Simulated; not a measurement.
Start of a relaxation of SnS (GeS type start, 72-atom cell) (held in this type by symmetry, stable or not):

```yaml
crystal:
  lattice:
    - [11.30000, 0.00000, 0.00000]
    - [0.00000, 12.00000, 0.00000]
    - [0.00000, 0.00000, 13.05000]
  atoms:
    - { symbol: Sn, position: [0.88000, 0.25000, 0.29333] }
    - { symbol: Sn, position: [0.88000, 0.25000, 0.62667] }
    - { symbol: Sn, position: [0.88000, 0.25000, 0.96000] }
    - { symbol: Sn, position: [0.88000, 0.58333, 0.29333] }
    - { symbol: Sn, position: [0.88000, 0.58333, 0.62667] }
    - { symbol: Sn, position: [0.88000, 0.58333, 0.96000] }
    - { symbol: Sn, position: [0.88000, 0.91667, 0.29333] }
    - { symbol: Sn, position: [0.88000, 0.91667, 0.62667] }
    - { symbol: Sn, position: [0.88000, 0.91667, 0.96000] }
    - { symbol: Sn, position: [0.38000, 0.25000, 0.20667] }
    - { symbol: Sn, position: [0.38000, 0.25000, 0.54000] }
    - { symbol: Sn, position: [0.38000, 0.25000, 0.87333] }
    - { symbol: Sn, position: [0.38000, 0.58333, 0.20667] }
    - { symbol: Sn, position: [0.38000, 0.58333, 0.54000] }
    - { symbol: Sn, position: [0.38000, 0.58333, 0.87333] }
    - { symbol: Sn, position: [0.38000, 0.91667, 0.20667] }
    - { symbol: Sn, position: [0.38000, 0.91667, 0.54000] }
    - { symbol: Sn, position: [0.38000, 0.91667, 0.87333] }
    - { symbol: Sn, position: [0.62000, 0.08333, 0.12667] }
    - { symbol: Sn, position: [0.62000, 0.08333, 0.46000] }
    - { symbol: Sn, position: [0.62000, 0.08333, 0.79333] }
    - { symbol: Sn, position: [0.62000, 0.41667, 0.12667] }
    - { symbol: Sn, position: [0.62000, 0.41667, 0.46000] }
    - { symbol: Sn, position: [0.62000, 0.41667, 0.79333] }
    - { symbol: Sn, position: [0.62000, 0.75000, 0.12667] }
    - { symbol: Sn, position: [0.62000, 0.75000, 0.46000] }
    - { symbol: Sn, position: [0.62000, 0.75000, 0.79333] }
    - { symbol: Sn, position: [0.12000, 0.08333, 0.04000] }
    - { symbol: Sn, position: [0.12000, 0.08333, 0.37333] }
    - { symbol: Sn, position: [0.12000, 0.08333, 0.70667] }
    - { symbol: Sn, position: [0.12000, 0.41667, 0.04000] }
    - { symbol: Sn, position: [0.12000, 0.41667, 0.37333] }
    - { symbol: Sn, position: [0.12000, 0.41667, 0.70667] }
    - { symbol: Sn, position: [0.12000, 0.75000, 0.04000] }
    - { symbol: Sn, position: [0.12000, 0.75000, 0.37333] }
    - { symbol: Sn, position: [0.12000, 0.75000, 0.70667] }
    - { symbol: S, position: [0.14800, 0.25000, 0.17333] }
    - { symbol: S, position: [0.14800, 0.25000, 0.50667] }
    - { symbol: S, position: [0.14800, 0.25000, 0.84000] }
    - { symbol: S, position: [0.14800, 0.58333, 0.17333] }
    - { symbol: S, position: [0.14800, 0.58333, 0.50667] }
    - { symbol: S, position: [0.14800, 0.58333, 0.84000] }
    - { symbol: S, position: [0.14800, 0.91667, 0.17333] }
    - { symbol: S, position: [0.14800, 0.91667, 0.50667] }
    - { symbol: S, position: [0.14800, 0.91667, 0.84000] }
    - { symbol: S, position: [0.64800, 0.25000, 0.32667] }
    - { symbol: S, position: [0.64800, 0.25000, 0.66000] }
    - { symbol: S, position: [0.64800, 0.25000, 0.99333] }
    - { symbol: S, position: [0.64800, 0.58333, 0.32667] }
    - { symbol: S, position: [0.64800, 0.58333, 0.66000] }
    - { symbol: S, position: [0.64800, 0.58333, 0.99333] }
    - { symbol: S, position: [0.64800, 0.91667, 0.32667] }
    - { symbol: S, position: [0.64800, 0.91667, 0.66000] }
    - { symbol: S, position: [0.64800, 0.91667, 0.99333] }
    - { symbol: S, position: [0.35200, 0.08333, 0.00667] }
    - { symbol: S, position: [0.35200, 0.08333, 0.34000] }
    - { symbol: S, position: [0.35200, 0.08333, 0.67333] }
    - { symbol: S, position: [0.35200, 0.41667, 0.00667] }
    - { symbol: S, position: [0.35200, 0.41667, 0.34000] }
    - { symbol: S, position: [0.35200, 0.41667, 0.67333] }
    - { symbol: S, position: [0.35200, 0.75000, 0.00667] }
    - { symbol: S, position: [0.35200, 0.75000, 0.34000] }
    - { symbol: S, position: [0.35200, 0.75000, 0.67333] }
    - { symbol: S, position: [0.85200, 0.08333, 0.16000] }
    - { symbol: S, position: [0.85200, 0.08333, 0.49333] }
    - { symbol: S, position: [0.85200, 0.08333, 0.82667] }
    - { symbol: S, position: [0.85200, 0.41667, 0.16000] }
    - { symbol: S, position: [0.85200, 0.41667, 0.49333] }
    - { symbol: S, position: [0.85200, 0.41667, 0.82667] }
    - { symbol: S, position: [0.85200, 0.75000, 0.16000] }
    - { symbol: S, position: [0.85200, 0.75000, 0.49333] }
    - { symbol: S, position: [0.85200, 0.75000, 0.82667] }
```

Calculation: PBE+D3(BJ) (plane waves to 420 eV, PAW). Scalar-relativistic, without spin–orbit coupling; the geometry lies near a switch of the D3 term's coordination numbers. Its k-point mesh 2×2×2, Fermi–Dirac width 0.01 eV.

Held fixed: nothing of the cell; free forces relaxed under 0.03 eV/Å.

Task: What does it relax into, and how much energy is released?

Result: The energy falls by 0.183 eV, and the end has space group Pnma, which the start had and the run cannot lower.

```yaml
crystal:
  lattice:
    - [11.16125, 0.00000, 0.00000]
    - [0.00000, 11.99583, 0.00000]
    - [0.00000, 0.00000, 12.82209]
  atoms:
    - { symbol: Sn, position: [0.88203, 0.25000, 0.29499] }
    - { symbol: Sn, position: [0.88203, 0.25000, 0.62832] }
    - { symbol: Sn, position: [0.88203, 0.25000, 0.96165] }
    - { symbol: Sn, position: [0.88203, 0.58333, 0.29499] }
    - { symbol: Sn, position: [0.88203, 0.58333, 0.62832] }
    - { symbol: Sn, position: [0.88203, 0.58333, 0.96165] }
    - { symbol: Sn, position: [0.88203, 0.91667, 0.29499] }
    - { symbol: Sn, position: [0.88203, 0.91667, 0.62832] }
    - { symbol: Sn, position: [0.88203, 0.91667, 0.96165] }
    - { symbol: Sn, position: [0.38203, 0.25000, 0.20501] }
    - { symbol: Sn, position: [0.38203, 0.25000, 0.53835] }
    - { symbol: Sn, position: [0.38203, 0.25000, 0.87168] }
    - { symbol: Sn, position: [0.38203, 0.58333, 0.20501] }
    - { symbol: Sn, position: [0.38203, 0.58333, 0.53835] }
    - { symbol: Sn, position: [0.38203, 0.58333, 0.87168] }
    - { symbol: Sn, position: [0.38203, 0.91667, 0.20501] }
    - { symbol: Sn, position: [0.38203, 0.91667, 0.53835] }
    - { symbol: Sn, position: [0.38203, 0.91667, 0.87168] }
    - { symbol: Sn, position: [0.61797, 0.08333, 0.12832] }
    - { symbol: Sn, position: [0.61797, 0.08333, 0.46165] }
    - { symbol: Sn, position: [0.61797, 0.08333, 0.79499] }
    - { symbol: Sn, position: [0.61797, 0.41667, 0.12832] }
    - { symbol: Sn, position: [0.61797, 0.41667, 0.46165] }
    - { symbol: Sn, position: [0.61797, 0.41667, 0.79499] }
    - { symbol: Sn, position: [0.61797, 0.75000, 0.12832] }
    - { symbol: Sn, position: [0.61797, 0.75000, 0.46165] }
    - { symbol: Sn, position: [0.61797, 0.75000, 0.79499] }
    - { symbol: Sn, position: [0.11797, 0.08333, 0.03835] }
    - { symbol: Sn, position: [0.11797, 0.08333, 0.37168] }
    - { symbol: Sn, position: [0.11797, 0.08333, 0.70501] }
    - { symbol: Sn, position: [0.11797, 0.41667, 0.03835] }
    - { symbol: Sn, position: [0.11797, 0.41667, 0.37168] }
    - { symbol: Sn, position: [0.11797, 0.41667, 0.70501] }
    - { symbol: Sn, position: [0.11797, 0.75000, 0.03835] }
    - { symbol: Sn, position: [0.11797, 0.75000, 0.37168] }
    - { symbol: Sn, position: [0.11797, 0.75000, 0.70501] }
    - { symbol: S, position: [0.14754, 0.25000, 0.17429] }
    - { symbol: S, position: [0.14754, 0.25000, 0.50763] }
    - { symbol: S, position: [0.14754, 0.25000, 0.84096] }
    - { symbol: S, position: [0.14754, 0.58333, 0.17429] }
    - { symbol: S, position: [0.14754, 0.58333, 0.50763] }
    - { symbol: S, position: [0.14754, 0.58333, 0.84096] }
    - { symbol: S, position: [0.14754, 0.91667, 0.17429] }
    - { symbol: S, position: [0.14754, 0.91667, 0.50763] }
    - { symbol: S, position: [0.14754, 0.91667, 0.84096] }
    - { symbol: S, position: [0.64754, 0.25000, 0.32571] }
    - { symbol: S, position: [0.64754, 0.25000, 0.65904] }
    - { symbol: S, position: [0.64754, 0.25000, 0.99237] }
    - { symbol: S, position: [0.64754, 0.58333, 0.32571] }
    - { symbol: S, position: [0.64754, 0.58333, 0.65904] }
    - { symbol: S, position: [0.64754, 0.58333, 0.99237] }
    - { symbol: S, position: [0.64754, 0.91667, 0.32571] }
    - { symbol: S, position: [0.64754, 0.91667, 0.65904] }
    - { symbol: S, position: [0.64754, 0.91667, 0.99237] }
    - { symbol: S, position: [0.35246, 0.08333, 0.00763] }
    - { symbol: S, position: [0.35246, 0.08333, 0.34096] }
    - { symbol: S, position: [0.35246, 0.08333, 0.67429] }
    - { symbol: S, position: [0.35246, 0.41667, 0.00763] }
    - { symbol: S, position: [0.35246, 0.41667, 0.34096] }
    - { symbol: S, position: [0.35246, 0.41667, 0.67429] }
    - { symbol: S, position: [0.35246, 0.75000, 0.00763] }
    - { symbol: S, position: [0.35246, 0.75000, 0.34096] }
    - { symbol: S, position: [0.35246, 0.75000, 0.67429] }
    - { symbol: S, position: [0.85246, 0.08333, 0.15904] }
    - { symbol: S, position: [0.85246, 0.08333, 0.49237] }
    - { symbol: S, position: [0.85246, 0.08333, 0.82571] }
    - { symbol: S, position: [0.85246, 0.41667, 0.15904] }
    - { symbol: S, position: [0.85246, 0.41667, 0.49237] }
    - { symbol: S, position: [0.85246, 0.41667, 0.82571] }
    - { symbol: S, position: [0.85246, 0.75000, 0.15904] }
    - { symbol: S, position: [0.85246, 0.75000, 0.49237] }
    - { symbol: S, position: [0.85246, 0.75000, 0.82571] }
```
